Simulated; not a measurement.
Take NaNbO$_{3}$ in the cubic perovskite structure (space group Pm-3m, No. 221; a = 3.948 Å; a model cell) as the base. Axes: x, y, z lie along the cube axes.

It is then changed as follows: compressive biaxial strain of 1.10 % in the plane normal to [001], as in epitaxy on a mismatched substrate; the out-of-plane cell vector and the atoms relax.

Level of theory: r2SCAN (PAW, no spin-orbit coupling).

Task: Give the band edges at the high-symmetry points of the new zone, measured from its valence-band maximum.

Result: 
```json
[
 {"point": "Γ", "valence edge (eV)": "-0.79", "conduction edge (eV)": "2.13"},
 {"point": "X", "valence edge (eV)": "-0.85", "conduction edge (eV)": "2.21"},
 {"point": "M", "valence edge (eV)": "-0.04", "conduction edge (eV)": "5.00"},
 {"point": "Z", "valence edge (eV)": "-0.90", "conduction edge (eV)": "2.20"},
 {"point": "R", "valence edge (eV)": "-0.02", "conduction edge (eV)": "4.81"},
 {"point": "A", "valence edge (eV)": "0.00", "conduction edge (eV)": "6.14"}
]
```

The gap is 2.13 eV, indirect, A → Γ.

No phonon test of stability was made. Many cubic perovskites are stable only at high temperature; tilts and polar distortions were not tested. k-point labels follow each cell's own Brillouin zone.
